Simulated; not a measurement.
A rearrangement of interstitial C in rock-salt ZrN, neutral cell

Defect: interstitial C in rock-salt ZrN, neutral cell. Level of theory: PBE, PAW (plane waves to 420 eV).

Settings: 64 host sites, the relaxed PBE lattice, a 2×2×2 k-point mesh shifted by half a step, smearing 0.10 eV, spin-restricted, no image-charge correction. Energies are static. Sites that were not tried may lie lower. At the start of the hop, C sits on a N site and the N that it kicked out is the interstitial; at the end, C and N share one N site as a split pair. The neighbours listed are those of the moving N.

Barriers: single points on a 3×3×3 k-point mesh shifted by half a step at the bands' geometries (they differ from the bands' own by up to 0.06 eV, and are uncertain by about as much).

| Route | Start site over the lowest site run (eV) | Hop (Å) | Forward barrier (eV) | Backward barrier (eV) | Neighbours at the start | Neighbours at the saddle | Saddle order | Forward, on the band's own sampling (eV) |
|---|---|---|---|---|---|---|---|---|
| the atom that moves is a host N, not the extra one (a rearrangement that moves the defect's centre by under 1 Å) | 0.34 | 0.51 | 0.06 | 0.41 | C at 2.21; 3 N at 2.32; 3 Zr at 2.01, Zr at 2.03 Å | C at 1.86; 3 N at 2.38; 3 Zr at 2.01, Zr at 2.14 Å | not checked, on a symmetry element | 0.12 |

Paths come from nudged elastic bands with a climbing image.  A band can be held on a symmetry element, so unchecked saddle points there may be too high.

The whole set of runs took about 2.8 core-hours (a rough figure).
